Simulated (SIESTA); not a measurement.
Band structure of Na (P6_3/mmc, 4 atoms in the cell).

```
CELL_PARAMETERS angstrom
      4.61321     0.00000     0.00000
     -2.30660     3.99516     0.00000
      0.00000     0.00000     8.66013
ATOMIC_POSITIONS crystal
  Na 0.66667 0.33333 0.75000
  Na 0.33333 0.66667 0.25000
  Na 0.00000 0.00000 0.00000
  Na 0.00000 0.00000 0.50000
```

Method: GGA PBE, numerical atomic orbitals DZP, PseudoDojo PBE standard norm-conserving potentials (rewritten from UPF to PSML) (SIESTA 5.4.2).

Settings: XC.functional = GGA; XC.authors = PBE; potentials = PseudoDojo PBE standard; PAO.BasisSize = DZP; PAO.EnergyShift = 0.01 Ry; MeshCutoff = 400 Ry; kgrid.MonkhorstPack = 6 6 3; OccupationFunction = FD; ElectronicTemperature = 0.1 eV; MaxSCFIterations = 150; SCF.Mixer.Method = Pulay; SCF.Mixer.Weight = 0.25; SCF.Mixer.History = 6; SCF.DM.Tolerance = 1.0E-05.

The starting cell comes from a database of computed structures (which also holds hypothetical and non-ambient phases and stackings), without a prior relaxation at this level. Values carry the incompleteness of an atom-centred basis.

Levels in eV from the Fermi level, bands 15 to 20:
| point | 15 | 16 | 17 | 18 | 19 | 20 |
|---|---|---|---|---|---|---|
| Γ | -25.05 | -25.03 | -3.21 | -1.17 | -1.14 | 4.59 |
| M | -25.03 | -25.02 | -0.87 | -0.72 | 0.92 | 1.07 |
| K | -25.04 | -25.04 | -0.12 | 0.05 | 0.05 | 1.46 |
| A | -25.06 | -25.06 | -2.69 | -2.69 | 1.33 | 1.33 |
| L | -25.04 | -25.04 | -0.36 | -0.36 | -0.22 | -0.22 |
| H | -25.03 | -25.03 | 0.37 | 0.37 | 0.54 | 0.54 |

Bands cross the Fermi level along this path, so the cell is metallic at this level.

Higher empty bands are left out: an atom-centred basis made for the valence describes them poorly.
